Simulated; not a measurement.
Start from IrO₂ in the rutile structure (space group P4_2/mnm, No. 136; a = 4.488 Å, c = 3.162 Å). Axes: x, y, z lie along a, b, c of the conventional cell.

All numbers come from r2SCAN, no spin-orbit coupling, earlier PAW set.

For the base:

```
Quantity                         Value
-----------------------------  -------
Pressure                       0.0 GPa
Band gap                          zero
Shortest interatomic distance  1.958 Å
```

Perturbation: strain tensor (xx, yy, zz, yz, xz, xy) = (+2.82, +0.27, +0.83, −0.66, −0.12, +0.48) %; the atoms relax in the strained cell.

### Question
Predict the new energy relative to the base.

### Answer
The energy goes up by 16 meV/atom.

### Question
How does this affect the pressure?

### Answer
The pressure (mean of the normal stresses, compression positive) goes from zero to -10.4 GPa.

### Question
Estimate the effect on the band gap.

### Answer
The band gap remains zero.

### Question
Estimate the effect on the largest internal atomic displacement.

### Answer
The largest internal atomic displacement is 0.014 Å.

### Question
What happens to the shortest interatomic distance?

### Answer
The shortest interatomic distance grows by 0.021 Å (1.958 Å → 1.979 Å).

Without a gap, meshes like the base's 11×11×15 leave anisotropic stresses uncertain by several tenths of a GPa, and small strain energies with them. Whether these cells are dynamically stable was not tested. No Hubbard U is applied, and correlation can decide whether such a compound is a metal. The final runs are not spin-polarised.
